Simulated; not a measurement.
Consider SiC (space group P6_3mc, No. 186).

```
CELL_PARAMETERS angstrom
      3.07808     0.00000     0.00000
     -1.53904     2.66570     0.00000
      0.00000     0.00000    10.07605
ATOMIC_POSITIONS crystal
  Si 0.00000 0.00000 0.50032
  Si 0.00000 0.00000 0.00032
  Si 0.33333 0.66667 0.25025
  Si 0.66667 0.33333 0.75025
  C  0.00000 0.00000 0.31286
  C  0.00000 0.00000 0.81286
  C  0.33333 0.66667 0.06221
  C  0.66667 0.33333 0.56221
```

Cartesian axes are those of the cell as printed.

All numbers come from PBEsol, scalar-relativistic without spin-orbit coupling.

Strains are applied to the cell and any free atomic positions relax; under biaxial strain the out-of-plane vector relaxes too.

One change was made to it. Results:

| quantity | base | after |
|---|---|---|
| valence-band top at Γ (three highest levels, from the VBM) | 0.00, 0.00, -0.05 eV | 0.00, -0.23, -0.23 eV |
| volume per atom | 10.33 Å³ | 10.90 Å³ |

Problem. What was done to the base?
A. biaxial strain +1.50 %, plane normal [001], relaxed out of plane
B. biaxial strain +2.25 %, plane normal [001], relaxed out of plane
C. biaxial strain +3.00 %, plane normal [001], relaxed out of plane

Solution. C, biaxial strain +3.00 %, plane normal [001], relaxed out of plane. For comparison, the valence-band top at Γ in the other runs: biaxial strain +2.25 %, plane normal [001], relaxed out of plane gives 0.00, -0.18, -0.18 eV; biaxial strain +1.50 %, plane normal [001], relaxed out of plane gives 0.00, -0.11, -0.11 eV.

The levels and masses belong to the bands next to the band gap. Stability against distortions was not tested.
